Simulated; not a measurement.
Consider this model of molten In9Ga9Zn9O36H2. The frame is taken from the liquid, at a set temperature of 2300 K (mean kinetic temperature of the stretch 2492 K), run with the CHGNet potential and a short-range wall. O atoms were pushed apart under 1.9 Å during the dynamics, to hinder bonds among them. The volume is set by the preparation, not predicted. It is a model cell: composition and starting density were chosen by hand, and all elements were melted together. Formal charges leave 2 electrons over. The stretch lasted under a few ps.

```yaml
crystal:
  lattice:
    - [9.40522, 0.00000, 0.00000]
    - [0.00000, 9.40522, 0.00000]
    - [0.00000, 0.00000, 9.40522]
  atoms:
    - { symbol: In, position: [0.60167, 0.62132, 0.58799] }
    - { symbol: In, position: [0.26222, 0.08852, 0.04231] }
    - { symbol: In, position: [0.79952, 0.28775, 0.37801] }
    - { symbol: In, position: [0.17472, 0.83002, 0.73091] }
    - { symbol: In, position: [0.83398, 0.92367, 0.73348] }
    - { symbol: In, position: [0.24249, 0.47429, 0.97991] }
    - { symbol: In, position: [0.08617, 0.15900, 0.68103] }
    - { symbol: In, position: [0.95044, 0.47793, 0.64112] }
    - { symbol: In, position: [0.38641, 0.29604, 0.69017] }
    - { symbol: Ga, position: [0.07934, 0.96827, 0.36239] }
    - { symbol: Ga, position: [0.63794, 0.69609, 0.93571] }
    - { symbol: Ga, position: [0.09850, 0.29689, 0.29588] }
    - { symbol: Ga, position: [0.70335, 0.32397, 0.75735] }
    - { symbol: Ga, position: [0.92239, 0.31679, 0.01917] }
    - { symbol: Ga, position: [0.80495, 0.55909, 0.15669] }
    - { symbol: Ga, position: [0.50941, 0.04289, 0.88060] }
    - { symbol: Ga, position: [0.38608, 0.88543, 0.17456] }
    - { symbol: Ga, position: [0.86559, 0.94758, 0.10605] }
    - { symbol: Zn, position: [0.35613, 0.45379, 0.31740] }
    - { symbol: Zn, position: [0.52245, 0.36221, 0.08339] }
    - { symbol: Zn, position: [0.18004, 0.63326, 0.45280] }
    - { symbol: Zn, position: [0.67243, 0.08557, 0.14927] }
    - { symbol: Zn, position: [0.07668, 0.77592, 0.04779] }
    - { symbol: Zn, position: [0.30481, 0.94786, 0.48467] }
    - { symbol: Zn, position: [0.60013, 0.03189, 0.42576] }
    - { symbol: Zn, position: [0.58832, 0.70195, 0.29383] }
    - { symbol: Zn, position: [0.43011, 0.21722, 0.37497] }
    - { symbol: O, position: [0.50139, 0.38448, 0.85037] }
    - { symbol: O, position: [0.74628, 0.04960, 0.57233] }
    - { symbol: O, position: [0.87089, 0.73344, 0.10917] }
    - { symbol: O, position: [0.76396, 0.97813, 0.28281] }
    - { symbol: O, position: [0.47018, 0.40588, 0.49673] }
    - { symbol: O, position: [0.01437, 0.89057, 0.86028] }
    - { symbol: O, position: [0.41383, 0.09123, 0.53716] }
    - { symbol: O, position: [0.01078, 0.52319, 0.00916] }
    - { symbol: O, position: [0.59164, 0.15469, 0.74686] }
    - { symbol: O, position: [0.88986, 0.33086, 0.80434] }
    - { symbol: O, position: [0.57415, 0.57143, 0.08793] }
    - { symbol: O, position: [0.24446, 0.70954, 0.01900] }
    - { symbol: O, position: [0.81134, 0.13166, 0.95919] }
    - { symbol: O, position: [0.97018, 0.23632, 0.18677] }
    - { symbol: O, position: [0.76268, 0.39264, 0.06373] }
    - { symbol: O, position: [0.33547, 0.35649, 0.14270] }
    - { symbol: O, position: [0.03771, 0.97691, 0.58376] }
    - { symbol: O, position: [0.33560, 0.97442, 0.81255] }
    - { symbol: O, position: [0.67639, 0.89717, 0.88752] }
    - { symbol: O, position: [0.98327, 0.22789, 0.47922] }
    - { symbol: O, position: [0.73159, 0.66305, 0.76876] }
    - { symbol: O, position: [0.85419, 0.51275, 0.35113] }
    - { symbol: O, position: [0.10849, 0.64151, 0.63952] }
    - { symbol: O, position: [0.09807, 0.93174, 0.15611] }
    - { symbol: O, position: [0.20833, 0.12947, 0.29993] }
    - { symbol: O, position: [0.52130, 0.82441, 0.03968] }
    - { symbol: O, position: [0.44588, 0.72854, 0.72329] }
    - { symbol: O, position: [0.73205, 0.39172, 0.58638] }
    - { symbol: O, position: [0.48756, 0.89250, 0.34658] }
    - { symbol: O, position: [0.60481, 0.28649, 0.25880] }
    - { symbol: O, position: [0.46083, 0.07908, 0.10648] }
    - { symbol: O, position: [0.17325, 0.35657, 0.61196] }
    - { symbol: O, position: [0.75407, 0.72300, 0.45149] }
    - { symbol: O, position: [0.18897, 0.22940, 0.88874] }
    - { symbol: O, position: [0.23631, 0.82203, 0.36221] }
    - { symbol: O, position: [0.13357, 0.49021, 0.30096] }
    - { symbol: H, position: [0.79608, 0.62445, 0.43733] }
    - { symbol: H, position: [0.44786, 0.72984, 0.81659] }
```

Computed with PBE, scalar-relativistic without spin-orbit coupling (plane waves to 420 eV, PAW). Sampling: the zone centre alone; Fermi-Dirac width 0.1 eV; no spin polarisation.

Task: What static pressure (without the ions' kinetic part) does the frame have on this sampling and cutoff?

Result: 3.81 GPa

Task: List the forces that the calculation returns.

Result: 
```json
[
 {"atom": "In1", "Fx": "-0.29", "Fy": "-0.72", "Fz": "1.45"},
 {"atom": "In2", "Fx": "-4.60", "Fy": "1.37", "Fz": "-1.28"},
 {"atom": "In3", "Fx": "-0.68", "Fy": "0.66", "Fz": "0.32"},
 {"atom": "In4", "Fx": "1.53", "Fy": "-0.55", "Fz": "1.11"},
 {"atom": "In5", "Fx": "-1.59", "Fy": "0.13", "Fz": "-0.17"},
 {"atom": "In6", "Fx": "-2.21", "Fy": "1.68", "Fz": "0.00"},
 {"atom": "In7", "Fx": "-0.38", "Fy": "2.98", "Fz": "0.90"},
 {"atom": "In8", "Fx": "0.80", "Fy": "-0.34", "Fz": "0.30"},
 {"atom": "In9", "Fx": "-0.53", "Fy": "-0.19", "Fz": "-0.99"},
 {"atom": "Ga10", "Fx": "-0.76", "Fy": "0.97", "Fz": "-0.79"},
 {"atom": "Ga11", "Fx": "-0.12", "Fy": "1.13", "Fz": "0.77"},
 {"atom": "Ga12", "Fx": "1.89", "Fy": "1.29", "Fz": "3.84"},
 {"atom": "Ga13", "Fx": "-2.24", "Fy": "-2.23", "Fz": "2.76"},
 {"atom": "Ga14", "Fx": "1.61", "Fy": "-0.41", "Fz": "-3.21"},
 {"atom": "Ga15", "Fx": "0.98", "Fy": "-1.22", "Fz": "0.41"},
 {"atom": "Ga16", "Fx": "2.30", "Fy": "-2.87", "Fz": "-0.38"},
 {"atom": "Ga17", "Fx": "1.23", "Fy": "-2.68", "Fz": "-0.61"},
 {"atom": "Ga18", "Fx": "1.07", "Fy": "-0.92", "Fz": "-1.29"},
 {"atom": "Zn19", "Fx": "-0.47", "Fy": "1.34", "Fz": "1.05"},
 {"atom": "Zn20", "Fx": "2.92", "Fy": "0.73", "Fz": "-1.81"},
 {"atom": "Zn21", "Fx": "-0.54", "Fy": "-0.64", "Fz": "-1.04"},
 {"atom": "Zn22", "Fx": "-1.91", "Fy": "2.78", "Fz": "-1.64"},
 {"atom": "Zn23", "Fx": "-3.30", "Fy": "-2.62", "Fz": "-1.16"},
 {"atom": "Zn24", "Fx": "2.03", "Fy": "0.03", "Fz": "1.07"},
 {"atom": "Zn25", "Fx": "2.66", "Fy": "-0.74", "Fz": "2.39"},
 {"atom": "Zn26", "Fx": "0.41", "Fy": "0.78", "Fz": "-0.75"},
 {"atom": "Zn27", "Fx": "0.05", "Fy": "0.23", "Fz": "-0.36"},
 {"atom": "O28", "Fx": "0.45", "Fy": "1.16", "Fz": "1.01"},
 {"atom": "O29", "Fx": "-0.07", "Fy": "-0.13", "Fz": "-0.59"},
 {"atom": "O30", "Fx": "-0.49", "Fy": "2.47", "Fz": "-0.46"},
 {"atom": "O31", "Fx": "1.50", "Fy": "-0.12", "Fz": "-0.35"},
 {"atom": "O32", "Fx": "-1.08", "Fy": "0.95", "Fz": "-0.73"},
 {"atom": "O33", "Fx": "-0.43", "Fy": "0.31", "Fz": "0.54"},
 {"atom": "O34", "Fx": "0.22", "Fy": "2.02", "Fz": "0.58"},
 {"atom": "O35", "Fx": "1.21", "Fy": "-2.26", "Fz": "-0.33"},
 {"atom": "O36", "Fx": "-0.53", "Fy": "0.87", "Fz": "0.15"},
 {"atom": "O37", "Fx": "1.75", "Fy": "-0.09", "Fz": "-0.20"},
 {"atom": "O38", "Fx": "0.80", "Fy": "0.85", "Fz": "1.68"},
 {"atom": "O39", "Fx": "3.46", "Fy": "-1.73", "Fz": "-0.97"},
 {"atom": "O40", "Fx": "0.57", "Fy": "-1.69", "Fz": "2.68"},
 {"atom": "O41", "Fx": "-2.11", "Fy": "-1.59", "Fz": "-1.23"},
 {"atom": "O42", "Fx": "-2.92", "Fy": "1.35", "Fz": "0.53"},
 {"atom": "O43", "Fx": "-1.16", "Fy": "-0.63", "Fz": "-0.10"},
 {"atom": "O44", "Fx": "1.24", "Fy": "-2.37", "Fz": "-1.54"},
 {"atom": "O45", "Fx": "-0.90", "Fy": "0.87", "Fz": "0.94"},
 {"atom": "O46", "Fx": "0.32", "Fy": "1.31", "Fz": "-0.62"},
 {"atom": "O47", "Fx": "0.12", "Fy": "0.75", "Fz": "-1.37"},
 {"atom": "O48", "Fx": "0.86", "Fy": "-1.35", "Fz": "-0.83"},
 {"atom": "O49", "Fx": "-0.42", "Fy": "-1.13", "Fz": "-0.96"},
 {"atom": "O50", "Fx": "-0.46", "Fy": "-0.19", "Fz": "-0.45"},
 {"atom": "O51", "Fx": "-1.51", "Fy": "2.74", "Fz": "1.16"},
 {"atom": "O52", "Fx": "1.37", "Fy": "-0.12", "Fz": "0.60"},
 {"atom": "O53", "Fx": "-1.74", "Fy": "0.44", "Fz": "1.78"},
 {"atom": "O54", "Fx": "-1.09", "Fy": "-0.52", "Fz": "-8.02"},
 {"atom": "O55", "Fx": "0.52", "Fy": "2.21", "Fz": "-1.98"},
 {"atom": "O56", "Fx": "-0.08", "Fy": "-1.74", "Fz": "-0.61"},
 {"atom": "O57", "Fx": "-0.13", "Fy": "-2.13", "Fz": "1.46"},
 {"atom": "O58", "Fx": "1.74", "Fy": "0.38", "Fz": "-0.55"},
 {"atom": "O59", "Fx": "0.90", "Fy": "-0.54", "Fz": "1.02"},
 {"atom": "O60", "Fx": "-2.23", "Fy": "0.56", "Fz": "0.58"},
 {"atom": "O61", "Fx": "0.02", "Fy": "0.45", "Fz": "0.10"},
 {"atom": "O62", "Fx": "-2.13", "Fy": "-1.69", "Fz": "-0.10"},
 {"atom": "O63", "Fx": "1.96", "Fy": "0.54", "Fz": "1.14"},
 {"atom": "H64", "Fx": "0.82", "Fy": "-0.31", "Fz": "-1.21"},
 {"atom": "H65", "Fx": "-0.22", "Fy": "0.15", "Fz": "6.32"}
]
```
(forces in eV/Å)
